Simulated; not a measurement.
## GeS (model structure, started from the wurtzite type, P6₃mc, No. 186, 4 atoms in the cell): properties by level of theory

```json
[
 {"level (code)": "PBE", "lattice constant a (Å)": "4.616", "lattice parameter c (Å)": "5.580", "formation enthalpy (eV/atom)": "-0.119"},
 {"level (code)": "PBEsol", "lattice constant a (Å)": "(withheld)", "lattice parameter c (Å)": "5.431", "formation enthalpy (eV/atom)": "-0.112"},
 {"level (code)": "PBE-D3(BJ)", "lattice constant a (Å)": "4.617", "lattice parameter c (Å)": "5.581", "formation enthalpy (eV/atom)": "(withheld)"}
]
```

Question: What belongs in the gaps?

Answer: 
- PBEsol, lattice constant a (Å): 4.532
- PBE-D3(BJ), formation enthalpy (eV/atom): -0.140

Caveats: a distance lies near a switch of the dispersion term, which can move the cell (PBE-D3(BJ)). The program's density-functional and Hartree–Fock values are scalar-relativistic unless marked +SOC, with PAW data made under PBE.

Computed values are for the static lattice.

A model structure was made by putting elements into a prototype or built by hand; it is no filed structure, need not be a known phase, and can be a saddle point held by its symmetry.
